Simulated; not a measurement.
Consider KTaO$_{3}$ in the cubic perovskite structure (space group Pm-3m, No. 221; a = 4.0244 Å).

Modification: a hydrostatic pressure of 30 GPa.

Levels (PAW): PBE (420 eV, no spin-orbit coupling); PBE+SOC (420 eV, with spin-orbit coupling).

The geometry is relaxed with PBE.

- PBE pressure: 300.0 kbar
- PBE lowest conduction level above the VBM at special points: Γ 2.43 eV; X 2.63 eV; M 5.76 eV; R 7.42 eV

Question: How does going to PBE+SOC change the pressure and the lowest conduction level above the VBM at special points, and what electron and hole masses does PBE+SOC give?

Answer: The electron mass (degenerate bands, along [100]) comes out as 0.25, 0.69 mₑ (at Γ); the pressure drops by 2.8 kbar, from 300.0 kbar to 297.2 kbar; the lowest conduction level above the VBM at special points changes from Γ 2.43 eV; X 2.63 eV; M 5.76 eV; R 7.42 eV to Γ 2.29 eV; X 2.62 eV; M 5.62 eV; R 7.26 eV; the hole mass (degenerate bands, along [100]) amounts to 0.96, 2.6 mₑ (at R).

Single points use the geometry relaxed with PBE. Differences between runs with and without spin-orbit coupling are approximate. Spin-orbit coupling, missing from the scalar runs, can matter with Ta. The levels and masses belong to the bands next to the band gap. Load acts through the strain it causes; cell and atoms are relaxed under it. Effective masses come from finite differences of ±0.01 Å⁻¹. Whether these cells are dynamically stable was not tested. Competing high-pressure phases were not computed.
